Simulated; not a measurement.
# Sr2NiMoO6, pressure series

The reference is Sr$_{2}$NiMoO$_{6}$ (space group Fm-3m, No. 225; ferromagnetic).

```cif
data_Mo4Ni4O24Sr8
_chemical_formula_sum 'Sr8 Ni4 Mo4 O24'
_space_group_name_H-M_alt 'Fm-3m'
_space_group_IT_number 225
_space_group_name_Hall '-F 4 2 3'
_cell_length_a 7.80548
_cell_length_b 7.80548
_cell_length_c 7.80548
_cell_angle_alpha 90.000
_cell_angle_beta 90.000
_cell_angle_gamma 90.000
loop_
_atom_site_label
_atom_site_type_symbol
_atom_site_symmetry_multiplicity
_atom_site_Wyckoff_symbol
_atom_site_fract_x
_atom_site_fract_y
_atom_site_fract_z
_atom_site_occupancy
Sr1 Sr 8 c 0.25000 0.25000 0.25000 1
Ni1 Ni 4 a 0.00000 0.00000 0.00000 1
Mo1 Mo 4 b 0.50000 0.50000 0.50000 1
O1 O 24 e 0.00000 0.00000 0.25549 1
```
(The calculation used a cell of 10 atoms; values per cell refer to that cell.)

Cell and atoms are relaxed at each pressure.

Level of theory: PBEsol, PAW, 420 eV (no spin-orbit coupling).

```tsv
pressure (GPa)	band gap (eV)
-2	0.68
0	0.66
4.2	?
9	0.56
18	0.47
```

Task: Fit E_g = E₀ + αP + βP² to the rows shown and predict the withheld row.

Result: Least squares on the printed values gives E₀ = 0.66 eV, α = -11.3 meV/GPa, β = 0.044 meV/GPa² (largest residual 0.00 eV); this predicts 0.61 eV, and the run gives 0.61 eV, in agreement.

Load acts through the strain it causes; cell and atoms are relaxed under it. Whether these cells are dynamically stable was not tested. Competing high-pressure phases were not computed. No Hubbard U is applied and the magnetic state is the run's own (Sr2NiMoO6 ferromagnetic); other magnetic orders, which need larger cells, were not tried and can change the gap. Where the two band edges lie in opposite spin channels, the gap is a spin-flip gap.
